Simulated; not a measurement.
Take GaS in the beta-GaS type structure (space group P6_3/mmc, No. 194; a = 3.591 Å, c = 15.449 Å; layered, stacked along the Cartesian z axis) as the base. Axes: x lies along a and z along c of the hexagonal cell.

The values are results of PBE-D3(BJ)/PAW, scalar-relativistic without spin-orbit coupling, not measurements.

Strains are applied to the cell and any free atomic positions relax; under biaxial strain the out-of-plane vector relaxes too.

One change was made to it. Results:

```csv
quantity,base,after
band gap,1.56 eV,1.40 eV
"valence-band top at Γ (three highest levels, from the VBM)","0.00, -1.42, -1.42 eV","0.00, -1.45, -1.51 eV"
```

### Question
What was done to the base?
A) isotropic strain −1.36 %
B) strain tensor (xx, yy, zz, yz, xz, xy) = (−0.20, +2.14, +0.01, −0.55, −0.32, +0.91) %
C) isotropic strain +0.74 %
D) biaxial strain −1.14 %, plane normal [001], relaxed out of plane
E) strain tensor (xx, yy, zz, yz, xz, xy) = (−0.75, −0.18, −1.49, +2.36, −0.89, +0.14) %

### Answer
E, strain tensor (xx, yy, zz, yz, xz, xy) = (−0.75, −0.18, −1.49, +2.36, −0.89, +0.14) %. For comparison, the valence-band top at Γ in the other runs: biaxial strain −1.14 %, plane normal [001], relaxed out of plane gives 0.00, -1.24, -1.24 eV; isotropic strain −1.36 % gives 0.00, -1.34, -1.34 eV; isotropic strain +0.74 % gives 0.00, -1.36, -1.46 eV; strain tensor (xx, yy, zz, yz, xz, xy) = (−0.20, +2.14, +0.01, −0.55, −0.32, +0.91) % gives 0.00, -1.41, -1.43 eV.

Stability against distortions was not tested.
